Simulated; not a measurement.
**Input and output of a self-consistent single point for the (100) slab of CuCl (cut from a parent of space group no. 216; 8 atoms in the cell)**

Level of theory: PBE, PAW files (plane waves).

Input:

Input:
```yaml
# CuCl
crystal:
  lattice:
    - [3.808616, 0.000000, 0.000000]
    - [-3.808616, 3.808616, 0.000000]
    - [0.000000, 0.000000, 19.467500]
  atoms:
    - { symbol: Cl, position_ang: [1.904308, 0.000000, 4.999994] }
    - { symbol: Cl, position_ang: [0.000000, 1.904308, 7.705003] }
    - { symbol: Cl, position_ang: [1.904308, 0.000000, 10.409993] }
    - { symbol: Cl, position_ang: [0.000000, 1.904308, 13.115002] }
    - { symbol: Cu, position_ang: [0.000000, 0.000000, 9.057507] }
    - { symbol: Cu, position_ang: [-1.904308, 1.904308, 6.352498] }
    - { symbol: Cu, position_ang: [0.000000, 0.000000, 14.467506] }
    - { symbol: Cu, position_ang: [-1.904308, 1.904308, 11.762497] }
basis:
  ecutwfc: 420.0
kpoints:
  mp_grid: { grid: [7, 7, 1] }
hamiltonian:
  xc: pbe
  pseudopotentials: { paw: { folder: ./paw }, kind: paw }
efield:
  axis: 3
  dipole_correction: true
scf:
  occupations: { method: methfessel_paxton, width: 0.1 }
output:
  forces: true
  eigenvalues: true
```

Output, abridged:

```
WARN dft: RAYON_NUM_THREADS=1 ignored (pool sized by the plan → 1); use --threads N
Pseudopotentials: kind: paw
Pseudopotential: Cl, paw, valence charge 7
Pseudopotential: Cu, paw, valence charge 19
Crystal: 8 atoms, lattice volume = 282.387 Å³
Basis set: ecut = 420 eV, 5529 PW (Γ), exchange–correlation on 54×80×270 points (8 copies of the dense FFT grid, shifted against one another)
Bands: 63, of which v1, the nominal top of the filled ones, is band 52 counted from 1 (51 counted from 0)
Symmetry: 4 space group operations
Space group: Pmm2 (ITA 25), of the structure as read, at distance tolerance 6.6e-5 Å
k-points: 16 of 49
Initial density: superposition of atomic densities (neutral atoms: chi_scale 0, normalization atom)
Initial wavefunctions: pseudopotential atomic-orbital guess
Eigensolver: davidson
Functional: x = pbe(κ = 0.804, μ = 0.2195149727645171), c = pbe(β = 0.06672455060314922)
SCF iter   1: F=—  HF=-30822.046688 eV  |F-HF|=—  |Δ(HF+E_count)|=         —  Δρ=4.83e-2  dr2=1.06e1  ethr=3.10e-3  p=0.001 e·Å  D=3.48e-4 V/Å  ΔV_dip=-0.01 eV  dr2_dipole=6.08e0  V_vac-E_F(+/−)=4.30/4.31 eV  ⟨swp⟩=8.4  Hψ=4475  notcnv=0  defer=20
all-band conjugate gradients solve this SCF's bands
efield: sawtooth ramp at fractional position 0.9500 (placed from the atoms, in the widest stretch of the axis that holds none …
preconditioner: auto → LDOS
SCF iter   2: F=—  HF=-30822.046208 eV  |F-HF|=—  |Δ(HF+E_count)|=   4.81e-4  S|Δr|=    0.00e0  Δρ=4.64e-2  dr2=4.88e1  ethr=3.10e-3  p=0.522 e·Å  D=3.34e-1 V/Å  ΔV_dip=-6.51 eV  dr2_dipole=5.79e1  V_vac-E_F(+/−)=1.79/8.30 eV  ⟨swp⟩=4.4  Hψ=2213  [...]
   [... lines left out ...]
SCF iter  19: F=-30819.997247 eV  HF=-30819.997247 eV  |F-HF|=5.15e-8  |Δ(HF+E_count)|=   3.56e-8  S|Δr|=    0.00e0  Δρ=4.13e-6  dr2=4.89e-8  ethr=9.62e-11  p=0.274 e·Å  D=1.76e-1 V/Å  ΔV_dip=-3.42 eV  dr2_dipole=1.29e-8  V_vac-E_F(+/−)=3.76/7.19 eV [...]
WARN: efield: at this solve's end the planar-averaged density reaches 4.54e-4 e/Å³ inside the ramp window [0.8986, 0.1014] (bound 1e-5 e/Å³) …
SCF 1 converged in 19 iterations: F = -30819.997247 eV  dr2 = 4.89e-8
SCF converged after 19 iterations
Stability not checked (fill_not_monotonic)
Free energy (F): -30819.997247 eV
Harris-Foulkes:  -30819.997247 eV  (|F-HF|=5.15e-8)
Internal energy: -30819.995607 eV  (E = F + TS)
E sigma→0 (E₀):  -30819.996837 eV
Entropy (-TS):   -0.001640 eV (-0.205 meV/atom)
Fermi energy:    1.643039 eV
Step filling:    the computed levels leave a gap of 0.0039 eV = 0.0 smearing widths
Dipole field:    D = 0.175542 V/Å  (p = 0.273945 e·Å, saw-weighted, corrected)
Work function:   Φ+ = withheld (plateau slope 4.3e-2 eV/Å)   Φ− = 7.1857 eV
Levels:          The Fermi level and band energies are counted from a zero that moves with the ramp; work functions are not
Vacuum region:   at the solve's end the planar-averaged density reaches 4.54e-4 e/Å³ inside the ramp window [0.8986, 0.1014] (bound 1e-5 e/Å³)
--- Per-component energies (eV) ---
  E_band       = -2686.794068
  E_kinetic    = 1645.200321
  E_local      = -69390.314865  (includes V_loc(G=0)·N_el)
  E_nonlocal   = 3746.568869
  E_hartree    = 32584.780138
  E_xc         = -693.239146
  E_vxc        = -805.462394  (∫ρ·V_xc dr)
  E_paw        = -9935.667411  (= ΣΔE_a)
  E_vpaw       = -3046.691590  (= ΣTr[D̂ρ^β])
  E_aug_tail   = 0.004260  (compensation charges beyond the density's cutoff)
  E_efield     = 0.024044  (sawtooth field / dipole correction)
  E_vefield    = -5.650016  (∫n·V_field dr)
  E_ewald      = 11222.648182
  E_smearing   = -0.001640  (= −TS)
  E_closure    = -0.000000  (closes the sum)
  Σ components = -30819.997247   (vs F -30819.997247, Δ=0.00e0)
--- Forces (eV/Å), atoms counted from 1 ---
  atom   1  Cl     0.00000000     0.00000000     0.84848446
   [... lines left out ...]
  atom   4  Cl     0.00000000     0.00000000     0.51153152
  atom   5  Cu    -0.00000000     0.00000000    -0.27991120
  atom   6  Cu    -0.00000000     0.00000000    -1.21112539
  atom   7  Cu    -0.00000000     0.00000000    -0.35710416
  atom   8  Cu    -0.00000000     0.00000000    -0.14070039
  max |Σ_I F_I| component: 7.45e-4 eV/Å
--- Band table (eV; the first three rows and the last of 16) ---
  k-point 0: bands = ["-110.2630", "-110.1647", "-109.6614", "-109.4179", "-67.7270", "-67.6894", "-67.6513", "-67.6101", "-67.5806", "-67.5776", "-67.0916", "-67.0868", "-67.0786", "-66.9146", "-66.8365", "-66.7140", "-16.0460", "-15.5028", [...]
  k-point 1: bands = ["-110.2630", "-110.1647", "-109.6614", "-109.4179", "-67.7270", "-67.6894", "-67.6513", "-67.6101", "-67.5805", "-67.5776", "-67.0915", "-67.0868", "-67.0786", "-66.9146", "-66.8366", "-66.7140", "-16.0097", "-15.4748", [...]
  k-point 2: bands = ["-110.2630", "-110.1647", "-109.6614", "-109.4179", "-67.7270", "-67.6895", "-67.6513", "-67.6101", "-67.5805", "-67.5777", "-67.0915", "-67.0868", "-67.0787", "-66.9146", "-66.8367", "-66.7140", "-15.9252", "-15.4109", [...]
  k-point 15: bands = ["-110.2630", "-110.1647", "-109.6614", "-109.4179", "-67.7272", "-67.6894", "-67.6513", "-67.6103", "-67.5805", "-67.5776", "-67.0915", "-67.0870", "-67.0786", "-66.9146", "-66.8365", "-66.7142", "-15.8541", "-15.3609", [...]
```

The run converged in 19 iterations.

The starting cell has typed, rounded lattice constants, without a prior relaxation at this level. The slab is cut from that crystal, and its faces are unrelaxed. Its lattice was rescaled in the plane by a random factor within 2.5 % of one. Spin polarisation is off, so a magnetic state, if there is one, cannot be reached. Forces in this geometry exceed 1 eV/Å.

Cost on one core of a shared machine: roughly 30 s.
